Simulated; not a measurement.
Input:

End structure of a constructed model of the (000-1) surface of wurtzite AlN (in the relaxation 3 Al–Al bonds formed; 3 Al–N bonds broke; N2 came loose), N-terminated, 2x2 N adatom at T1 (bottom of the slab: 3 H on 4 bottom sites):

```xyz
44
Lattice="6.2605 0.0000 0.0000 -3.1303 5.4218 0.0000 0.0000 0.0000 30.0000" Properties=species:S:1:pos:R:3 pbc="T T T"
Al     1.5409     0.9176     9.6185
Al     4.7196     0.9176     9.6185
Al     0.0000     3.5865     9.6185
Al     3.1303     3.6145    10.0065
N      0.0000     1.8073    10.3442
N      3.1303     1.8039    10.3162
N     -1.5622     4.5198    10.3162
N      1.5622     4.5198    10.3162
Al     0.0000     1.8073    12.2237
Al     3.1303     1.8073    12.2237
Al    -1.5651     4.5181    12.2237
Al     1.5651     4.5181    12.2237
N      1.5651     0.9036    12.8182
N      4.6954     0.9036    12.8182
N      0.0000     3.6145    12.8182
N      3.1303     3.6145    12.8182
Al     1.5688     0.9015    14.7131
Al     4.6917     0.9015    14.7131
Al     0.0000     3.6188    14.7131
Al     3.1303     3.6145    14.7375
N      0.0000     1.8073    15.3249
N      3.1303     1.8013    15.3444
N     -1.5599     4.5211    15.3444
N      1.5599     4.5211    15.3444
Al     0.0000     1.8073    17.2078
Al     3.1303     1.8378    17.2496
Al    -1.5916     4.5029    17.2496
Al     1.5916     4.5029    17.2496
N      1.5387     0.9189    17.8502
N      4.7218     0.9189    17.8502
N      0.0000     3.5840    17.8502
N      3.1303     3.6145    17.8171
Al     1.7905     0.7735    19.7107
Al     4.4700     0.7735    19.7107
Al     0.0000     3.8748    19.7107
Al     3.1303     3.6145    19.7813
N      0.0000     1.8073    21.6014
N      3.1303     1.8287    20.2724
N     -1.5837     4.5074    20.2724
N      1.5837     4.5074    20.2724
H      1.5551     0.9094     8.0302
H      4.7054     0.9094     8.0302
H      0.0000     3.6029     8.0302
N      0.0000     1.8073    22.7058
```

Slab: 44 atoms, 13.7 Å thick at the start with caps and adatoms (thin: gaps and levels are the slab's own); k 4x4x1, smearing 0.025 eV, dipole-corrected; single point; on the structure that PBE left under its start's symmetry; no spin, no spin-orbit, no U. In PBE it is, or lies within 0.01 eV a 1x1 cell of, the lowest of the 2 structures of its composition computed so far; subsurface sites and larger cells were not tried.

### Question
Give the gap of the slab on its k-mesh at the level r2SCAN, at the PBE geometry.

### Answer
0.74 eV

### Question
What highest filled level below the top vacuum level does r2SCAN, at the PBE geometry give?

### Answer
4.98 eV
